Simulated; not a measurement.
```yaml
crystal:
  lattice:
    - [3.84930, 0.00000, 0.00000]
    - [0.00000, 3.84930, 0.00000]
    - [0.00000, 0.00000, 38.40497]
  atoms:
    - { symbol: Zn, position: [0.00000, 0.00000, 0.00063] }
    - { symbol: S, position: [0.50000, 0.00000, 0.03610] }
    - { symbol: Zn, position: [0.50000, 0.50000, 0.07157] }
    - { symbol: S, position: [0.00000, 0.50000, 0.10699] }
    - { symbol: Zn, position: [0.00000, 0.00000, 0.14242] }
    - { symbol: S, position: [0.50000, 0.00000, 0.17785] }
    - { symbol: Zn, position: [0.50000, 0.50000, 0.21328] }
    - { symbol: S, position: [0.00000, 0.50000, 0.24871] }
    - { symbol: Zn, position: [0.00000, 0.00000, 0.28414] }
    - { symbol: S, position: [0.50000, 0.00000, 0.31957] }
    - { symbol: Zn, position: [0.50000, 0.50000, 0.35500] }
    - { symbol: S, position: [0.00000, 0.50000, 0.39044] }
    - { symbol: Zn, position: [0.00000, 0.00000, 0.42587] }
    - { symbol: S, position: [0.50000, 0.00000, 0.46131] }
    - { symbol: Zn, position: [0.50000, 0.50000, 0.49674] }
    - { symbol: S, position: [0.00000, 0.50000, 0.53217] }
    - { symbol: Zn, position: [0.00000, 0.00000, 0.56761] }
    - { symbol: S, position: [0.50000, 0.00000, 0.60304] }
    - { symbol: Zn, position: [0.50000, 0.50000, 0.63847] }
    - { symbol: S, position: [0.00000, 0.50000, 0.67390] }
    - { symbol: Zn, position: [0.00000, 0.00000, 0.70933] }
    - { symbol: S, position: [0.50000, 0.00000, 0.74476] }
    - { symbol: Zn, position: [0.50000, 0.50000, 0.78019] }
    - { symbol: S, position: [0.00000, 0.50000, 0.81562] }
    - { symbol: Zn, position: [0.00000, 0.00000, 0.85104] }
    - { symbol: S, position: [0.50000, 0.00000, 0.88651] }
    - { symbol: Zn, position: [0.50000, 0.50000, 0.92198] }
    - { symbol: Se, position: [0.00000, 0.50000, 0.96131] }
```

Method: PBE (plane waves to 420 eV, PAW). Scalar-relativistic, without spin–orbit coupling; PBE gaps are too small against experiment. Its k-point mesh 6×6×1, Fermi–Dirac width 0.01 eV.

### Question
This cell holds two materials in layers. Name them, and give its gap.

### Answer
A (001) superlattice of 13 double layers of ZnS and 1 of ZnSe (both in the zinc blende type), in-plane lattice that of ZnS; the cell holds Zn14S13Se1.
| Property | Result |
|---|---|
| strain of bulk ZnSe held on this lattice, in plane and along the normal | -5.04 %, then +5.54 % |
| PBE gap of the superlattice over the mesh and listed points off it | 1.82 eV |
